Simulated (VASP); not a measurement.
ZnO: energy against the displacement of an atom

ZnO (wurtzite, P6_3mc, 11.424 Å³/atom and stress up to 0.27 GPa in the relaxed cell, c along z) under a displacement u of the O atom at (1.598, 0.923, 1.964) Å, one of 4 in the cell, and of all its periodic images, along (1, 0, 0). LDA in VASP (plane waves, PAW), 600 eV, 12×12×6 Γ-centred mesh, Gaussian smearing 0.05 eV; the cell and the other atoms are held.

Here q stands for square of the displacement and y for E less E0.

```csv
square of the displacement (Å²),E less E0 (meV/cell)
0.0000,0.0
0.0004,1.8
0.0016,7.2
0.0049,22.3
0.0324,?
```

Taking a straight line for y over the 4 complete rows: Means: q 0.0017250, y 7.83. About the means, the sum of products is 0.067518 and the sum of squares of q is 1.4827e-5; the slope is their ratio. Least squares gives y = -0.03 + 4554·q. Residuals (row less fit): 0.03, 0.01, -0.06, 0.02; standard error 0.05 (degrees of freedom: 2). A mirror plane normal to the displacement makes the energy the same for u and −u. Twice the slope is the force constant of this zone-centre displacement, 9.11 ± 0.02 eV/Å².

Predict the withheld y at q = 0.0324 from the fit, and compare with the calculation.

y = -0.03 + 4554 × 0.0324 = 147.52 meV/cell. The calculation gives 153.0 meV/cell, 5.48 meV/cell above the prediction (3.6 % of the range of y in the table). The row lies outside the fitted rows, so this is an extrapolation. The scatter of the fitted rows lies at the last printed digit.

A polynomial of degree 2 through the 5 other runs of the series gives 153.0 there, so most of the miss is curvature that the fit leaves out. Rows are the converged runs of the series near zero and its far end, less any whose ions stayed unrelaxed beside relaxed ones; series whose fitted rows scatter by over a few per cent of the range, as at a crossing or softening among them, aren't shown in this form. Most that stay on the fit to the last digits aren't either.
